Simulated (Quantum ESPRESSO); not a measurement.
A self-consistent single point of Au (Cmcm, 2 atoms in the cell) with Quantum ESPRESSO

Computed with LDA (PZ), GBRV 1.5 ultrasoft (LDA) pseudopotentials (plane waves; Quantum ESPRESSO).

Input:

```fortran
&control
   calculation = 'scf',
   prefix = 'scf',
   outdir = './tmp/',
   pseudo_dir = './',
   verbosity = 'high',
   tprnfor = .true.,
   tstress = .true.,
/
&system
   ibrav = 9,
   celldm(1) = 5.317976553,
   celldm(2) = 1.81103721476,
   celldm(3) = 1.73355596997,
   nat = 2,
   ntyp = 1,
   ecutwfc = 40,
   ecutrho = 320,
   occupations = 'smearing',
   smearing = 'gaussian',
   degauss = 0.0073499,
/
&electrons
   conv_thr = 1.0e-11,
/
ATOMIC_SPECIES
Au   196.9666  au_lda_v1.uspp.F.UPF
ATOMIC_POSITIONS crystal
Au   -0.665330000    0.334670000   -0.250000000
Au   -0.334670000    0.665330000   -0.750000000
K_POINTS automatic
8 8 4  0 0 0
```

Output, abridged:

```
     G-vector sticks info
     --------------------
     sticks:   dense  smooth     PW     G-vecs:    dense   smooth      PW
     Sum         653     325    113                22885     8065    1645

     bravais-lattice index     =            9
     lattice parameter (alat)  =       5.3180  a.u.
     unit-cell volume          =     236.0883 (a.u.)^3
     number of atoms/cell      =            2
     number of atomic types    =            1
     number of electrons       =        22.00
     number of Kohn-Sham states=           15
     kinetic-energy cutoff     =      40.0000  Ry
     charge density cutoff     =     320.0000  Ry
     scf convergence threshold =      1.0E-11
     mixing beta               =       0.7000
     number of iterations used =            8  plain     mixing
     Exchange-correlation= SLA  PZ   NOGX NOGC
                           (   1   1   0   0   0   0   0)

     crystal axes: (cart. coord. in units of alat)
               a(1) = (   0.500000   0.905519   0.000000 )
               a(2) = (  -0.500000   0.905519   0.000000 )
               a(3) = (   0.000000   0.000000   1.733556 )

     reciprocal axes: (cart. coord. in units 2 pi/alat)
               b(1) = (  1.000000  0.552170 -0.000000 )
               b(2) = ( -1.000000  0.552170  0.000000 )
               b(3) = (  0.000000 -0.000000  0.576849 )

     ./au_lda_v1.uspp.F.UPF
     Pseudo is Ultrasoft + core correction, Zval = 11.0
     Using radial grid of  985 points,  7 beta functions with:
     Q(r) pseudized with  6 coefficients,  rinner =    1.900   1.900   1.900
                                                       1.900   1.900   1.900
                                                       1.900

     atomic species   valence    mass     pseudopotential
     Au               11.00   196.96660     Au( 1.00)

      8 Sym. Ops., with inversion, found ( 4 have fractional translation)

     point group D_2h (mmm)
     there are  8 classes
   Cartesian axes

     site n.     atom                  positions (alat units)
         1        Au     tau(   1) = (  -0.5000000  -0.2994188  -0.4333890  )
         2        Au     tau(   2) = (  -0.5000000   0.2994188  -1.3001670  )

   Crystallographic axes

     site n.     atom                  positions (cryst. coord.)
         1        Au     tau(   1) = ( -0.6653300  0.3346700 -0.2500000  )
         2        Au     tau(   2) = ( -0.3346700  0.6653300 -0.7500000  )

     number of k points=    63  Gaussian smearing, width (Ry)=  0.0073
                       cart. coord. in units 2pi/alat
        k(    1) = (   0.0000000   0.0000000   0.0000000), wk =   0.0078125
        k(    2) = (   0.0000000   0.0000000   0.1442122), wk =   0.0156250
        k(    3) = (   0.0000000   0.0000000  -0.2884245), wk =   0.0078125
   [... 60 lines left out ...]

     Dense  grid:    22885 G-vectors     FFT dimensions: (  32,  32,  54)

     Smooth grid:     8065 G-vectors     FFT dimensions: (  24,  24,  40)

     Initial potential from superposition of free atoms

     starting charge      21.9998, renormalised to      22.0000

     Self-consistent Calculation

     iteration #  1     ecut=    40.00 Ry     beta= 0.70
     Davidson diagonalization with overlap

---- Real-time Memory Report at c_bands before calling an iterative solver
           174 MiB given to the printing process from OS
            36 MiB allocation reported by mallinfo(arena+hblkhd)
------------------
     ethr =  1.00E-02,  avg # of iterations =  3.0

     Threshold (ethr) on eigenvalues was too large:
     Diagonalizing with lowered threshold

     Davidson diagonalization with overlap

---- Real-time Memory Report at c_bands before calling an iterative solver
           194 MiB given to the printing process from OS
            46 MiB allocation reported by mallinfo(arena+hblkhd)
------------------
     ethr =  6.31E-04,  avg # of iterations =  1.0

     total energy              =    -229.76817514 Ry
     estimated scf accuracy    <       0.14495283 Ry

     iteration #  2     ecut=    40.00 Ry     beta= 0.70
     Davidson diagonalization with overlap

---- Real-time Memory Report at c_bands before calling an iterative solver
           194 MiB given to the printing process from OS
            47 MiB allocation reported by mallinfo(arena+hblkhd)
------------------
     ethr =  6.59E-04,  avg # of iterations =  2.2

     total energy              =    -229.81405906 Ry
     estimated scf accuracy    <       0.07154331 Ry

     iteration #  3     ecut=    40.00 Ry     beta= 0.70
     Davidson diagonalization with overlap

---- Real-time Memory Report at c_bands before calling an iterative solver
           195 MiB given to the printing process from OS
            47 MiB allocation reported by mallinfo(arena+hblkhd)
------------------
     ethr =  3.25E-04,  avg # of iterations =  2.0

     total energy              =    -229.82682424 Ry
     estimated scf accuracy    <       0.00024834 Ry

   [... 6 blocks of this kind left out ...]

     iteration # 10     ecut=    40.00 Ry     beta= 0.70
     Davidson diagonalization with overlap

---- Real-time Memory Report at c_bands before calling an iterative solver
           197 MiB given to the printing process from OS
            49 MiB allocation reported by mallinfo(arena+hblkhd)
------------------
     ethr =  5.66E-13,  avg # of iterations =  3.0

     total energy              =    -229.82737359 Ry
     estimated scf accuracy    <          2.4E-10 Ry

     iteration # 11     ecut=    40.00 Ry     beta= 0.70
     Davidson diagonalization with overlap

---- Real-time Memory Report at c_bands before calling an iterative solver
           197 MiB given to the printing process from OS
            49 MiB allocation reported by mallinfo(arena+hblkhd)
------------------
     ethr =  5.66E-13,  avg # of iterations =  2.0

     End of self-consistent calculation

          k = 0.0000 0.0000 0.0000 (  1027 PWs)   bands (ev):

     4.9812   7.4113   9.8484   9.9009  10.2512  10.4994  10.7558  11.1628
    11.3066  12.4858  12.5327  13.5081  17.0348  29.2623  30.2316

     occupation numbers
     1.0000   1.0000   1.0000   1.0000   1.0000   1.0000   1.0000   1.0000
     1.0000   1.0000   1.0000   1.0000   0.0000   0.0000   0.0000

          k = 0.0000 0.0000 0.1442 (  1021 PWs)   bands (ev):

     5.4614   7.3260   9.7697   9.8566  10.1233  10.4144  10.6317  11.3932
    11.5039  11.6193  12.3822  12.4553  20.1137  28.3000  30.1563

     occupation numbers
     1.0000   1.0000   1.0000   1.0000   1.0000   1.0000   1.0000   1.0000
     1.0000   1.0000   1.0000   1.0000   0.0000   0.0000   0.0000

   [... 61 blocks of this kind left out ...]

     the Fermi energy is    14.6006 ev

!    total energy              =    -229.82737359 Ry
     estimated scf accuracy    <          4.2E-13 Ry
     smearing contrib. (-TS)   =      -0.00035322 Ry
     internal energy E=F+TS    =    -229.82702037 Ry

     The total energy is F=E-TS. E is the sum of the following terms:
     one-electron contribution =      19.53694998 Ry
     hartree contribution      =      17.24848915 Ry
     xc contribution           =    -124.17856641 Ry
     ewald contribution        =    -142.43389309 Ry

     convergence has been achieved in  11 iterations

     Forces acting on atoms (cartesian axes, Ry/au):

     atom    1 type  1   force =     0.00000000   -0.00053992    0.00000000
     atom    2 type  1   force =     0.00000000    0.00053992    0.00000000

     Total force =     0.000764     Total SCF correction =     0.000001

          total   stress  (Ry/bohr**3)                   (kbar)     P=      -82.92
  -0.00067732   0.00000000   0.00000000          -99.64        0.00        0.00
   0.00000000  -0.00041952   0.00000000            0.00      -61.71        0.00
   0.00000000   0.00000000  -0.00059421            0.00        0.00      -87.41

   JOB DONE.
```

The run converged in 11 iterations.

The starting cell comes from a database of computed structures (which also holds hypothetical and non-ambient phases and stackings), without a prior relaxation at this level. Its lattice was rescaled by up to half a per cent. With a pressure of about -8 GPa the cell is away from its equilibrium volume at this level.

Cost on one core of a shared machine: roughly 30 s.
